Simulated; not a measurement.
A structure of ZrS2 on SnS2 (SnS2 octahedral (1T); ZrS2 octahedral (1T); layers strained to one cell) off equilibrium:

```yaml
crystal:
  lattice:
    - [3.66429, 0.00000, 0.00000]
    - [-1.83214, 3.17337, 0.00000]
    - [0.00000, 0.00000, 26.96000]
  atoms:
    - { symbol: S, position: [0.66667, 0.33333, 0.33383] }
    - { symbol: Sn, position: [0.00000, 0.00000, 0.38872] }
    - { symbol: S, position: [0.33333, 0.66667, 0.44362] }
    - { symbol: S, position: [0.33333, 0.66667, 0.55861] }
    - { symbol: Zr, position: [0.66667, 0.33333, 0.61239] }
    - { symbol: S, position: [0.00000, 0.00000, 0.66617] }
```

Level of theory: PBE+D3(BJ) (plane waves to 420 eV, PAW). Spin–orbit coupling is left out. Its k-point mesh 9×9×1, Fermi–Dirac width 0.01 eV. A dipole correction is on.

Question: What forces act on the atoms (eV/Å, in the order given)?

Answer: 
```json
[
 {"atom": "S1", "Fx": "0.000", "Fy": "0.000", "Fz": "-0.060"},
 {"atom": "Sn2", "Fx": "0.000", "Fy": "0.000", "Fz": "-0.052"},
 {"atom": "S3", "Fx": "0.000", "Fy": "0.000", "Fz": "-0.154"},
 {"atom": "S4", "Fx": "0.000", "Fy": "0.000", "Fz": "0.271"},
 {"atom": "Zr5", "Fx": "0.000", "Fy": "0.000", "Fz": "-0.004"},
 {"atom": "S6", "Fx": "0.000", "Fy": "0.000", "Fz": "-0.001"}
]
```
